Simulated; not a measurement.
A computed series for ZrSe2: element substitutions

The parent structure is ZrSe2 in the CdI2 type structure (space group P-3m1, No. 164; a = 3.735 Å, c = 6.032 Å).

Each row replaces one element on all its sites; cell and atoms are relaxed.

Method: PBE-D3(BJ), PAW, 420 eV (scalar-relativistic without spin-orbit coupling).

| variant | band gap | volume per atom | c/a ratio |
|---|---|---|---|
| base | under 0.05 eV | 24.29 Å³ | 1.615 |
| Se → S | 0.66 eV | 21.81 Å³ | 1.574 |
| Se → W | zero | 17.86 Å³ | 2.152 |
| Se → C (left the CdI2 type: relaxed to P6/mmm with flat carbon layers) | zero | 9.49 Å³ | – |
| Se → Mo | (withheld) | (withheld) | (withheld) |

Question: Complete the table.

Answer: 
- Se → Mo, band gap: zero
- Se → Mo, volume per atom: 17.59 Å³
- Se → Mo, c/a ratio: 2.100

Spin-orbit coupling is missing from the scalar runs, and it is large for W. ZrW2 and ZrMo2 are hypothetical in this structure (the real compounds are cubic Laves phases), and so is ZrC2. ZrW2 and ZrMo2 keep the space group but not the layered character: the van der Waals gap has closed, and the metal layers are bonded to each other throughout. Each substituted structure was relaxed from the CdI2 type cell, keeping at least its symmetry, and not tested for stability. No spin polarisation for ZrW2, ZrC2 and ZrMo2. The D3 term's C6 switches between coordination references near this geometry, which can add small steps to energies. The nearly closed gap of ZrSe2 is the functional's error: the real compound is a semiconductor with a clear gap.
